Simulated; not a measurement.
Seebeck coefficient (μV/K, mean over directions) of p-type SnO₂ (P4_2/mnm) against carrier density, PBEsol, rigid bands run with an electronic-structure code. Computed gap 0.92 eV; densities at which minority carriers matter at this gap, or further valleys turn the trend, are left out. Conductivity mass 1.55 mₑ (harmonic mean over directions), N_v = 4.7e19 cm⁻³ at 300 K.

```tsv
hole density	300 K	500 K
1e17 cm⁻³	741	813
1e18 cm⁻³	?	615
3e18 cm⁻³	449	?
1e19 cm⁻³	?	417
3e19 cm⁻³	255	324
1e20 cm⁻³	164	227
3e20 cm⁻³	97	148
1e21 cm⁻³	51	85
```

Problem. Some entries are withheld; supply them.

Solution. 
- 1e18 cm⁻³, 300 K: 543
- 3e18 cm⁻³, 500 K: 520
- 1e19 cm⁻³, 300 K: 346

Rigid bands with a gap fixed in temperature, one relaxation time for all states, no polarons or phonon drag, and whether or not such doping can be reached. Spin-orbit coupling is left out; where it splits the top of the valence band, N_v and the p-type Seebeck coefficient come out somewhat high without it.
